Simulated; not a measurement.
# Response to strain in Ru

Start from Ru in the hcp (Mg type) structure (space group P6_3/mmc, No. 194; a = 2.722 Å, c = 4.294 Å; relaxed with 0.1 eV smearing). Axes: x lies along a and z along c of the hexagonal cell.

Strains are applied to the cell and any free atomic positions relax; under biaxial strain the out-of-plane vector relaxes too.

Computed with PBE (PAW, without spin-orbit coupling), earlier PAW set.

Notes on the quantities. pressure: mean of the normal stresses, compression positive.

| case | pressure | space group | shortest interatomic distance |
|---|---|---|---|
| base | 0.0 GPa | P6_3/mmc (No. 194) | 2.661 Å |
| biaxial strain −4.59 %, plane normal [001], relaxed out of plane | (withheld) | P6_3/mmc (No. 194) | (withheld) |
| biaxial strain −1.39 %, plane normal [001], relaxed out of plane | 6.6 GPa | P6_3/mmc (No. 194) | 2.661 Å |
| biaxial strain −0.47 %, plane normal [001], relaxed out of plane | 2.1 GPa | P6_3/mmc (No. 194) | 2.661 Å |
| biaxial strain −0.34 %, plane normal [001], relaxed out of plane | 1.5 GPa | P6_3/mmc (No. 194) | 2.661 Å |
| biaxial strain +1.38 %, plane normal [001], relaxed out of plane | -5.5 GPa | P6_3/mmc (No. 194) | 2.661 Å |
| isotropic strain +1.72 % | -14.1 GPa | P6_3/mmc (No. 194) | 2.706 Å |
| isotropic strain +5.56 % | -33.8 GPa | P6_3/mmc (No. 194) | 2.809 Å |
| uniaxial strain ε_yy = −5.91 % | 22.8 GPa | Cmcm (No. 63) | 2.602 Å |
| uniaxial strain ε_yy = −0.62 % | 1.9 GPa | Cmcm (No. 63) | 2.656 Å |

### Question
Some entries are withheld; estimate them.

### Answer

- biaxial strain −4.59 %, plane normal [001], relaxed out of plane, pressure: 26.5 GPa
- biaxial strain −4.59 %, plane normal [001], relaxed out of plane, shortest interatomic distance: 2.597 Å

No phonon test of stability was made. The final runs are not spin-polarised.
